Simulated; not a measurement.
Functionals compared on OH on the 1x1 (100) surface of monoclinic ZrO2 (cut with top plane 2 O), one in a 1x1 cell, started at the site 'hollow O-O-O', in the program (plane waves, PAW). The structure was relaxed with PBE; the other rows are single points on it, each with its references at the same level. Cutoff 420 eV (500 eV for r2SCAN). The points keep PBE's geometry, so the relaxation of a polaron and the settling of charge on one site are left out.

Host crystal: monoclinic ZrO2, with a band gap (PBE, scalar-relativistic without spin-orbit coupling).

Model: 26-atom slab, 9.4 Å thick at the start under the adsorbate (thin: gaps and levels are the slab's own), 4x4x1 mesh, Fermi-Dirac 0.01 eV, dipole correction, 12 atoms held, the rest relaxed; no symmetry held; spin-polarised, ending with about 1.0 μB a cell, a value that depends on the mesh; orders that need a larger cell were not tried, no spin-orbit, no U, no dispersion correction. The slab shows no gap over 0.04 eV on its mesh. At the end it is bonded to 2 Zr. In PBE it is, or lies within 0.03 eV of, the lowest of the starts that converged. These notes are the PBE run's. r2SCAN: The program's check for a lower electronic state was not made. Adsorption energies are against H2O(g) − ½ H2(g). A negative adsorption energy means that the adsorbate is more stable on the surface than in its reference.

```
functional  adsorption energy (eV)  work function of the top face (eV)          rough cost of the single point
----------  ----------------------  ----------------------------------  --------------------------------------
PBE                           1.58                                6.65                                       –
RPBE                          1.66                                6.53  about 12 core-minutes (a rough figure)
r2SCAN                           …                                   …            very roughly 21 core-minutes
```

Q: What belongs in the gaps?

A: 
- r2SCAN, adsorption energy (eV): 1.44
- r2SCAN, work function of the top face (eV): 6.77

The program is a quantum-chemistry and plane-wave code.
